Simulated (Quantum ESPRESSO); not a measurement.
Worked example: self-consistent single point of BeTe (F-43m, 2 atoms in the cell) in Quantum ESPRESSO.

Method of the run: PBE, PseudoDojo standard norm-conserving (PBE) pseudopotentials (plane waves; Quantum ESPRESSO).

```
CELL_PARAMETERS angstrom
      0.00000     2.80092     2.80092
      2.80092     0.00000     2.80092
      2.80092     2.80092     0.00000
ATOMIC_POSITIONS crystal
  Be 0.00000 0.00000 0.00000
  Te 0.25000 0.25000 0.25000
```

Reference input (self-consistent single point, DFT, PBE, plane waves, PseudoDojo standard norm-conserving (PBE) pseudopotentials): ecutwfc = 90 Ry; occupations = smearing; smearing = fermi-dirac; degauss = 0.0036749 Ry; potentials = {Be: Be.upf, Te: Te.upf}; K_POINTS = automatic 8 8 8 0 0 0; conv_thr = 1e-10 Ry; mixing_beta = 0.7. This run's input differs from it in these lines:

```diff
@@ -18,3 +18,3 @@
 &electrons
-   conv_thr = 1.0d-10
+   conv_thr = 7.3e-03
    mixing_beta = 0.7
```

Log, with long lists cut:

```
     Self-consistent Calculation

     iteration #  1     ecut=    90.00 Ry     beta= 0.70

     Threshold (ethr) on eigenvalues was too large:
     Diagonalizing with lowered threshold

     total energy              =    -237.52949957 Ry
     estimated scf accuracy    <       0.03590767 Ry

     iteration #  2     ecut=    90.00 Ry     beta= 0.70
     End of self-consistent calculation

     the Fermi energy is     8.8870 ev

!    total energy              =    -237.53338225 Ry
     estimated scf accuracy    <       0.00260323 Ry
     smearing contrib. (-TS)   =      -0.00000000 Ry
     internal energy E=F+TS    =    -237.53338225 Ry

     convergence has been achieved in   2 iterations

     Forces acting on atoms (cartesian axes, Ry/au):

     atom    1 type  1   force =     0.00000000    0.00000000    0.00000000
     atom    2 type  2   force =     0.00000000    0.00000000    0.00000000

     Total force =     0.000000     Total SCF correction =     0.000000

          total   stress  (Ry/bohr**3)                   (kbar)     P=       50.33
   0.00034215  -0.00000000  -0.00000000           50.33       -0.00       -0.00
  -0.00000000   0.00034215  -0.00000000           -0.00       50.33       -0.00
  -0.00000000  -0.00000000   0.00034215           -0.00       -0.00       50.33

   JOB DONE.
```

The run met its loose threshold of 7.3e-03 Ry in 2 iterations, short of real self-consistency. Against the reference run the free energy goes up by 4.6 meV/atom, the pressure goes from 2.06 to 5.03 GPa and the gap on the mesh goes from 1.949 to 2.001 eV.

The starting cell has typed, rounded lattice constants, without a prior relaxation at this level. Its lattice was rescaled by up to half a per cent. Spin-orbit coupling is off. The reference run's pressure of 2.06 GPa shows that the cell is somewhat smaller than its equilibrium volume at this level; the rest of the 5.03 GPa here comes from the unconverged density.
